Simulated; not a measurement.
Start from GaSe in the beta-GaS type structure (space group P6_3/mmc, No. 194; a = 3.769 Å, c = 15.960 Å; layered, stacked along the Cartesian z axis). Axes: x lies along a and z along c of the hexagonal cell.

Computed with an electronic-structure code, PBE-D3(BJ), PAW, cutoff 420 eV, scalar-relativistic without spin-orbit coupling.

Base values:

The hole mass comes out as 0.082 mₑ along c, 1.5 mₑ across (at Γ) and the electron mass is 0.095 mₑ along c, 0.12 mₑ across (at Γ).

The change: uniaxial strain ε_yy = +5.94 %, all other strain components held at zero; the atoms relax in the strained cell.

Question: How does this affect the stress, hole mass, electron mass, energy relative to the base and largest internal atomic displacement?

Answer: The stress (xx, yy, zz, yz, xz, xy; compression positive) amounts to (-1.04, -4.70, -0.51, 0.00, 0.00, 0.00) GPa; the hole mass becomes 2.2 mₑ along x, 1.1 mₑ along y, 0.045 mₑ along z (at Γ) (base: 0.082 mₑ along c, 1.5 mₑ across (at Γ)); the electron mass changes from 0.095 mₑ along c, 0.12 mₑ across (at Γ) to 0.11 mₑ along x, 0.10 mₑ along y, 0.049 mₑ along z (at Γ); the energy increases by 23 meV/atom; the largest internal atomic displacement amounts to 0.083 Å.

The levels and masses belong to the bands next to the band gap. Effective masses come from finite differences of ±0.01 Å⁻¹. Whether these cells are dynamically stable was not tested.
